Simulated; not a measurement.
Start of a relaxation of TaSe2 on TiS2 (TiS2 octahedral (1T); TaSe2 trigonal-prismatic (1H); facing atoms over hollows or bridges; layers strained to one cell):

```xyz
6
Lattice="3.3720 0.0000 0.0000 -1.6860 2.9202 0.0000 0.0000 0.0000 27.3200" Properties=species:S:1:pos:R:3 pbc="T T T"
S      1.6860     0.9734     9.0000
Ti     0.0000     0.0000    10.4300
S      0.0000     1.9468    11.8600
Se     1.6860     0.9734    14.9600
Ta     0.0000     0.0000    16.6400
Se     1.6860     0.9734    18.3200
```

Method: PBE+D3(BJ) (plane waves to 420 eV, PAW). Spin–orbit coupling is left out; the runs are not spin-polarised. Its k-point mesh 15×15×1, Fermi–Dirac width 0.05 eV. A dipole correction is on.

Held fixed: the whole cell; free forces relaxed under 0.012 eV/Å.

### Question
What does it relax into, and how much energy is released?

### Answer
The energy falls by 0.039 eV, and the end has space group P3m1, which the start had and the run cannot lower; the largest move of an atom within the cell is 0.187 Å (Se4).

```xyz
6
Lattice="3.3720 0.0000 0.0000 -1.6860 2.9202 0.0000 0.0000 0.0000 27.3200" Properties=species:S:1:pos:R:3 pbc="T T T"
S      1.6860     0.9734     9.1728
Ti     0.0000     0.0000    10.6012
S      0.0000     1.9468    12.0278
Se     1.6860     0.9734    14.7726
Ta     0.0000     0.0000    16.4609
Se     1.6860     0.9734    18.1746
```
